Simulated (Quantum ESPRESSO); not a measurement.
**Variants of one calculation on TiO2 (Pbca, 24 atoms in the cell)**

```
CELL_PARAMETERS angstrom
      5.20473     0.00000     0.00000
      0.00000     9.29350     0.00000
      0.00000     0.00000     5.51808
ATOMIC_POSITIONS crystal
  Ti 0.13791 0.37103 0.40258
  Ti 0.86209 0.62897 0.59742
  Ti 0.36209 0.62897 0.90258
  Ti 0.63791 0.37103 0.09742
  Ti 0.63791 0.12897 0.59742
  Ti 0.36209 0.87103 0.40258
  Ti 0.86209 0.87103 0.09742
  Ti 0.13791 0.12897 0.90258
  O  0.46471 0.26971 0.38999
  O  0.53529 0.73029 0.61001
  O  0.03529 0.73029 0.88999
  O  0.96471 0.26971 0.11001
  O  0.96471 0.23029 0.61001
  O  0.03529 0.76971 0.38999
  O  0.53529 0.76971 0.11001
  O  0.46471 0.23029 0.88999
  O  0.81663 0.01048 0.85119
  O  0.18337 0.98952 0.14881
  O  0.68337 0.98952 0.35119
  O  0.31663 0.01048 0.64881
  O  0.31663 0.48952 0.14881
  O  0.68337 0.51048 0.85119
  O  0.18337 0.51048 0.64881
  O  0.81663 0.48952 0.35119
```

Base run A: PBE, PseudoDojo stringent norm-conserving (PBE) pseudopotentials run with Quantum ESPRESSO, self-consistent single point.

Its settings: ecutwfc = 95 Ry; occupations = smearing; smearing = gauss; degauss = 0.000734986 Ry; potentials = {Ti: Ti.upf, O: O.upf}; K_POINTS = automatic 3 2 3 0 0 0; conv_thr = 1e-10 Ry.

The starting cell comes from a database of computed structures (which also holds hypothetical and non-ambient phases and stackings), without a prior relaxation at this level. Its lattice was rescaled by a random factor within 2.5 % of one. In the base run, with a pressure of about -4 GPa the cell is away from its equilibrium volume at this level.

ΔF is the free energy per atom less that of run A. 

| run | K_POINTS | ΔF (meV/atom) | pressure (GPa) | largest force (eV/Å) | gap on the mesh (eV) | k-points |
|---|---|---|---|---|---|---|
| A | automatic 3 2 3 0 0 0 | 0.00 | -3.65 | 0.208 | 2.232 | 8 |
| B | automatic 1 1 1 0 0 0 | 97.8 | -1.41 | 0.732 | 2.141 | 1 |
| C | automatic 2 1 2 0 0 0 | 2.9 | -3.57 | 0.250 | 2.225 | 4 |

Run C against A: The free energy rises by 2.9 meV/atom, the pressure moves little (-3.65 to -3.57 GPa), the largest force goes from 0.208 to 0.250 eV/Å and the gap on the mesh moves little (2.232 to 2.225 eV).

Run B against A: The free energy goes up by 97.8 meV/atom, the pressure goes from -3.65 to -1.41 GPa, the largest force goes from 0.208 to 0.732 eV/Å and the gap on the mesh goes from 2.232 to 2.141 eV.
